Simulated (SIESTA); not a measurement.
**One base run on KTiO2F (P4/mmm, 5 atoms in the cell) and variants with one or two settings moved**

```
KTiO2F
1.0
    3.87551     0.00000     0.00000
    0.00000     3.87551     0.00000
    0.00000     0.00000     4.18480
K Ti O F
1 1 2 1
Direct
  0.00000   0.00000   0.00000
  0.50000   0.50000   0.50000
  0.50000   0.00000   0.50000
  0.00000   0.50000   0.50000
  0.50000   0.50000   0.00000
```

Base run A: GGA PBEsol, numerical atomic orbitals DZP, PseudoDojo PBEsol standard norm-conserving potentials (rewritten from UPF to PSML) (SIESTA), self-consistent single point.

Its settings: XC.functional = GGA; XC.authors = PBEsol; potentials = PseudoDojo PBEsol standard; PAO.BasisSize = DZP; PAO.EnergyShift = 0.01 Ry; MeshCutoff = 350 Ry; kgrid.MonkhorstPack = 7 7 7; OccupationFunction = FD; ElectronicTemperature = 10 K; MaxSCFIterations = 150; SCF.Mixer.Method = Pulay; SCF.Mixer.Weight = 0.2; SCF.Mixer.History = 6; SCF.DM.Tolerance = 1.0E-05.

The starting cell comes from a database of computed structures (which also holds hypothetical and non-ambient phases and stackings), without a prior relaxation at this level. Values carry the incompleteness of an atom-centred basis. The basis of the alkali or alkaline-earth atoms may lack their empty d shell, which can raise the gap. In the base run, with a pressure of about -4 GPa the cell is away from its equilibrium volume at this level.

ΔF is the free energy per atom less that of run A. A dash stands where there is no value to compare (another energy zero or no entropy term, no result, no spin, no clean gap, or a mesh too coarse for one). Total energies depend on the potentials, the functional and any Hubbard or dispersion term, so they are compared only between runs that share all of them.

Runs:
- B: XC.authors: PBEsol → BLYP; pseudopotentials: PseudoDojo PBEsol standard → PseudoDojo PBE standard [GGA BLYP]
- C: parallel starting moments (0 0.25 0 0 0 μB); ElectronicTemperature: 10 K → 232.09 K; Spin: default → polarized; DM.InitSpin: default → [1 +0.00, 2 +0.25, 3 +0.00, 4 +0.00, 5 +0.00]
- D: kgrid.MonkhorstPack: 7 7 7 → 7 7 7 shifted by 0.0 0.0 0.5
- E: SCF.DM.Tolerance: 1.0E-05 → default; SCF.DM.Converge: default → false; SCF.H.Converge: default → false; SCF.FreeE.Converge: default → true; SCF.FreeE.Tolerance: default → 1.0E-06 eV
- F: ElectronicTemperature: 10 K → 2320.9 K
- G: MaxSCFIterations: 150 → 300; SCF.Mixer.Method: Pulay → Broyden; SCF.Mixer.Weight: 0.2 → 0.1; SCF.Mix: default → density
- H: SCF.DM.Tolerance: 1.0E-05 → 1.0E-07
- I: MeshCutoff: 350 Ry → 100 Ry

```csv
run,ΔF (meV/atom),pressure (GPa),gap on the mesh (eV),k-points
A,0.00,-4.32,0.849,172
B,–,4.65,0.888,172
C,0.00,-4.32,0.849,172
D,-0.11,-4.34,0.884,196
E,0.00,-4.32,0.849,172
F,-2.0,-4.19,0.909,172
G,0.00,-4.32,0.849,172
H,0.00,-4.32,0.849,172
I,-5.5,-3.24,0.846,172
```

Run I against A: The free energy goes down by 5.5 meV/atom, the pressure goes from -4.32 to -3.24 GPa and the gap on the mesh hardly changes (0.849 to 0.846 eV).

Run G against A: The free energy is nearly the same (within 1 meV/atom), the pressure stays at -4.32 GPa and the gap on the mesh stays at 0.849 eV.
